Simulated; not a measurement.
Starting geometry of a relaxation of a model of amorphous Si24O47F2, as a machine-learned potential (CHGNet) left it. It is a model cell: composition and starting density were chosen by hand, and all elements were melted together.

```xyz
73
Lattice="10.3291 0.0000 0.0000 0.0000 10.3291 0.0000 0.0000 0.0000 10.3291" Properties=species:S:1:pos:R:3 pbc="T T T"
Si     3.9540     6.8261     1.0968
Si     0.9240     0.6983     5.4803
Si     3.7605     1.4038     2.9987
Si     6.7949     3.4617     9.7257
Si     4.7118     1.1981     8.6860
Si     9.5244     4.7704     2.8512
Si     7.6588     6.0076     8.0413
Si     4.9167     3.9847     1.6082
Si     2.5506     5.8227     8.9725
Si     5.9923     7.4716     5.8201
Si     3.0470     6.2446     5.9498
Si     8.2625     7.2157     3.5550
Si     9.2819     4.1811     6.0226
Si     9.9854     9.6255     7.4486
Si     2.7062     3.0641     9.8954
Si     8.3856     1.2597     5.9743
Si     7.8123     9.6482     1.5848
Si     1.1943     2.8804     2.3446
Si     0.6350     8.1244     5.0555
Si     0.9714     6.6838     1.0437
Si     9.1929     8.1194     9.8920
Si     1.7967     3.6184     5.2273
Si     4.9926     9.8309     0.9054
Si     5.4232     0.3533     5.6301
O      4.9419    10.2052     9.6385
O      4.5506     2.8609     2.7675
O      4.6377     5.5828     1.9709
O      8.4587     2.8275     6.4342
O      7.1264     7.0422     4.7179
O      1.6371     3.8968     3.6115
O      1.9434     1.9861     5.4486
O      9.8059     7.5100     4.0724
O      6.5994     7.0046     7.2792
O      1.5393     2.9424     0.7233
O      2.4285     7.1728     1.6277
O     10.0960     9.0944     8.9576
O      0.8796     0.3125     7.0801
O      8.6786     5.3532     6.9556
O      9.8777     3.2077     2.3577
O      5.8425     2.3405     9.0238
O      3.9094     0.3341     1.7728
O      4.8300     0.8389     7.0914
O      6.3823     0.0588     1.5691
O      4.8199     8.2128     1.1314
O      2.3809     4.2059     8.7820
O      7.8122     8.5285     2.7333
O      2.1050     1.5877     2.8664
O     10.1559     8.3174     6.4730
O      7.9442     8.9971     0.1068
O      3.8337     6.3295     9.8640
O      3.0104     4.6241     5.6576
O      4.5588     6.7222     5.5757
O      2.6992     6.5199     7.5239
O      1.8928     7.0773     5.1217
O      1.2094     6.2330     9.8128
O      3.1956     1.7315     9.0794
O      6.8448     4.8295     8.8404
O      6.4167     3.7738     0.9686
O     10.1180     7.7945     0.8782
O      8.5923     0.1494     7.1834
O      0.4359     5.5448     2.0608
O      9.1855     4.5768     4.4514
O      8.3000     5.8747     2.5745
O      6.9015     1.0241     5.3388
O      3.9749     3.6338     0.3616
O      8.5750     6.8391     9.1085
O      0.5596     4.0232     6.2270
O      1.2560     9.6205     4.6619
O      9.7074     1.0790     4.9883
O      5.6673     9.0686     5.7221
O      4.4067     0.7845     4.3963
F      8.9851     0.3763     1.8510
F      8.2771     2.8435     9.7672
```

Method: PBE, scalar-relativistic without spin-orbit coupling (plane waves to 420 eV, PAW). Sampling: the zone centre alone; Fermi-Dirac width 0.02 eV; no spin polarisation. The cell may change its volume and shape.

Bonds are counted up to Si-Si 2.60 Å, Si-O 1.90 Å, Si-F 2.02 Å, O-O 1.58 Å, O-F 1.48 Å, F-F 1.37 Å. Two cations that share two anions don't count as bonded, nor two that share one unless they lie closer than Si-Si 2.38 Å.

Question: What does the relaxation do?

Answer: The energy falls by 5 meV/atom in 9 steps, and the largest force component goes from 0.53 to 0.026 eV/Å. The run converged. The volume changes by -4.4 %, to 1053.4 Å³ (the energy change holds a step of up to some meV/atom where a fresh plane-wave basis is taken at the new cell). Stress components of up to 0.0 GPa stay. Mean coordination at one set of cut-offs (metal atoms count anions alone where O, N, F or Cl are present): Si 4.00 to 4.00, O 2.00 to 2.00, F 1.00 to 1.00.

Question: How do the atoms move (Å, apart from the cell's own change and a common shift)?

Answer: 
```tsv
atom	dx	dy	dz
O46	-0.17	0.03	0.07
F72	0.01	0.03	0.18
O71	-0.06	-0.13	-0.08
O47	-0.13	-0.09	-0.02
O41	-0.10	-0.03	-0.11
O64	-0.02	0.10	-0.10
O59	0.07	0.10	0.08
O43	-0.02	0.14	-0.03
O31	0.14	0.00	-0.01
O58	0.08	-0.11	0.02
O44	0.12	-0.02	0.04
O38	0.09	0.09	0.04
Si3	-0.09	-0.08	-0.05
O29	0.01	-0.12	0.05
O70	0.12	0.02	-0.01
O25	-0.04	-0.09	-0.07
O66	0.02	0.02	0.11
O69	0.03	0.10	-0.01
Si17	-0.03	0.07	0.08
Si4	0.07	-0.08	0.00
Si21	0.03	0.06	0.08
F73	0.09	-0.04	-0.02
O49	0.02	0.07	0.08
O27	0.09	-0.04	0.00
O65	0.06	-0.02	-0.08
O42	-0.06	-0.01	-0.07
O39	-0.09	-0.04	-0.01
O28	-0.04	0.05	0.07
O40	0.04	-0.07	-0.04
O35	0.08	-0.02	0.05
O63	-0.07	-0.01	-0.05
O54	-0.06	-0.05	-0.02
Si1	0.08	-0.03	0.01
O32	-0.03	0.05	-0.06
Si5	-0.03	-0.05	-0.06
O26	-0.07	-0.04	-0.01
O36	0.01	0.07	0.03
O60	-0.06	-0.02	-0.05
O56	-0.04	-0.04	-0.05
O51	0.08	0.00	0.00
Si8	0.04	-0.06	-0.02
O33	0.02	0.03	0.07
Si18	-0.07	-0.03	-0.01
O53	-0.05	0.05	0.01
Si7	0.04	0.02	0.05
Si12	-0.06	-0.02	-0.02
O52	-0.01	0.07	0.01
Si24	-0.01	0.00	-0.06
Si6	-0.06	-0.01	-0.01
Si20	0.03	0.03	0.04
Si10	0.04	0.00	0.04
Si16	-0.01	0.05	-0.02
Si2	0.04	0.04	-0.01
O37	0.01	0.05	0.00
Si13	0.01	0.04	0.02
O45	-0.04	0.00	-0.03
O48	-0.04	-0.02	0.02
O57	0.03	-0.04	0.01
O55	-0.02	0.03	0.03
Si22	0.04	0.00	-0.01
O62	-0.04	0.02	0.00
Si15	-0.01	-0.03	-0.03
Si23	0.00	0.00	-0.04
O68	0.03	0.01	0.02
O67	0.03	-0.01	-0.01
O50	0.03	0.00	0.00
Si19	-0.03	0.00	0.01
Si11	-0.02	0.02	0.01
Si14	-0.02	0.02	0.00
O30	-0.01	-0.02	-0.02
Si9	-0.02	0.01	0.01
O61	-0.02	-0.01	0.00
O34	-0.01	0.00	-0.01
```
